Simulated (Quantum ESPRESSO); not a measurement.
Parameter sweep on ZnSnO₃ (R3c, 10 atoms in the cell)

```yaml
crystal:
  lattice:
    - [2.67544, 1.54467, 4.74148]
    - [-2.67544, 1.54467, 4.74148]
    - [0.00000, -3.08934, 4.74148]
  atoms:
    - { symbol: Zn, position: [0.28407, 0.28407, 0.28407] }
    - { symbol: Zn, position: [0.78407, 0.78407, 0.78407] }
    - { symbol: Sn, position: [0.00184, 0.00184, 0.00184] }
    - { symbol: Sn, position: [0.50184, 0.50184, 0.50184] }
    - { symbol: O, position: [0.89277, 0.21281, 0.60710] }
    - { symbol: O, position: [0.60710, 0.89277, 0.21281] }
    - { symbol: O, position: [0.21281, 0.60710, 0.89277] }
    - { symbol: O, position: [0.10710, 0.71281, 0.39277] }
    - { symbol: O, position: [0.71281, 0.39277, 0.10710] }
    - { symbol: O, position: [0.39277, 0.10710, 0.71281] }
```

Base run A: PBE, PSlibrary PAW (PBE) pseudopotentials run with Quantum ESPRESSO, self-consistent single point.

Its settings: ecutwfc = 55 Ry; ecutrho = 330 Ry; occupations = smearing; smearing = fd; degauss = 0.00147 Ry; K_POINTS = automatic 5 5 5 0 0 0; conv_thr = 1e-09 Ry.

The starting cell comes from a database of computed structures (which also holds hypothetical and non-ambient phases and stackings), without a prior relaxation at this level.

A dash stands where there is no value to compare (another energy zero or no entropy term, no result, no spin, no clean gap, or a mesh too coarse for one). 

Runs:
- B: HUBBARD: default → atomic; U Zn-3d 1 eV [PBE+U]
- C: HUBBARD: default → atomic; U Zn-3d 2 eV [PBE+U]
- D: HUBBARD: default → atomic; U Zn-3d 3 eV [PBE+U]
- E: HUBBARD: default → atomic; U Zn-3d 4 eV [PBE+U]
- F: HUBBARD: default → atomic; U Zn-3d 5 eV [PBE+U]
- G: HUBBARD: default → atomic; U Zn-3d 6 eV [PBE+U]
- H: HUBBARD: default → atomic; U Zn-3d 7 eV [PBE+U]
- I: HUBBARD: default → atomic; U Zn-3d 8 eV [PBE+U]

```json
[
 {"run": "A", "pressure (GPa)": "-1.18", "largest force (eV/Å)": "0.090", "gap on the mesh (eV)": "1.034", "Hubbard energy (eV/atom)": "–"},
 {"run": "B", "pressure (GPa)": "-1.10", "largest force (eV/Å)": "0.079", "gap on the mesh (eV)": "1.081", "Hubbard energy (eV/atom)": "0.002"},
 {"run": "C", "pressure (GPa)": "-1.02", "largest force (eV/Å)": "0.068", "gap on the mesh (eV)": "1.122", "Hubbard energy (eV/atom)": "0.003"},
 {"run": "D", "pressure (GPa)": "-0.95", "largest force (eV/Å)": "0.058", "gap on the mesh (eV)": "1.156", "Hubbard energy (eV/atom)": "0.004"},
 {"run": "E", "pressure (GPa)": "-0.87", "largest force (eV/Å)": "0.050", "gap on the mesh (eV)": "(withheld)", "Hubbard energy (eV/atom)": "0.005"},
 {"run": "F", "pressure (GPa)": "-0.80", "largest force (eV/Å)": "0.042", "gap on the mesh (eV)": "1.211", "Hubbard energy (eV/atom)": "0.006"},
 {"run": "G", "pressure (GPa)": "-0.72", "largest force (eV/Å)": "0.035", "gap on the mesh (eV)": "1.233", "Hubbard energy (eV/atom)": "0.007"},
 {"run": "H", "pressure (GPa)": "(withheld)", "largest force (eV/Å)": "0.031", "gap on the mesh (eV)": "1.253", "Hubbard energy (eV/atom)": "0.008"},
 {"run": "I", "pressure (GPa)": "-0.58", "largest force (eV/Å)": "0.031", "gap on the mesh (eV)": "1.266", "Hubbard energy (eV/atom)": "0.009"}
]
```

Question: What belongs in the gaps?

Answer: 
- E, gap on the mesh (eV): 1.185
- H, pressure (GPa): -0.65
